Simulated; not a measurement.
Nb3Ga, response to strain

The reference is Nb3Ga in the A15 (Cr3Si type) structure (space group Pm-3n, No. 223).

```xyz
8
Lattice="5.1201 0.0000 0.0000 0.0000 5.1201 0.0000 0.0000 0.0000 5.1201" Properties=species:S:1:pos:R:3 pbc="T T T"
Nb     1.2800     0.0000     2.5601
Nb     3.8401     0.0000     2.5601
Nb     2.5601     3.8401     0.0000
Nb     2.5601     1.2800     0.0000
Nb     0.0000     2.5601     3.8401
Nb     0.0000     2.5601     1.2800
Ga     0.0000     0.0000     0.0000
Ga     2.5601     2.5601     2.5601
```

Cartesian axes are those of the cell as printed.

Strains are applied to the cell and any free atomic positions relax; under biaxial strain the out-of-plane vector relaxes too.

Calculations: PBEsol, without spin-orbit coupling.

Notes on the quantities. pressure: mean of the normal stresses, compression positive; energy relative to the base: free energy F.

| variant | pressure | volume per atom | energy relative to the base |
|---|---|---|---|
| base | 0.0 GPa | 16.78 Å³ | 0 meV/atom |
| biaxial strain −0.87 %, plane normal [001], relaxed out of plane | 1.6 GPa | 16.63 Å³ | +2.2 meV/atom |
| uniaxial strain ε_xx = +4.34 % | -6.6 GPa | 17.51 Å³ | +24 meV/atom |
| tensor shear ε_xz = −3.03 % | … | 16.76 Å³ | … |

Q: What belongs in the blanks?

A: 
- tensor shear ε_xz = −3.03 %, pressure: 0.5 GPa
- tensor shear ε_xz = −3.03 %, energy relative to the base: +6.5 meV/atom

Without a gap, meshes like the base's 9×9×9 leave anisotropic stresses uncertain by several tenths of a GPa, and small strain energies with them. Whether these cells are dynamically stable was not tested. The final runs are not spin-polarised.
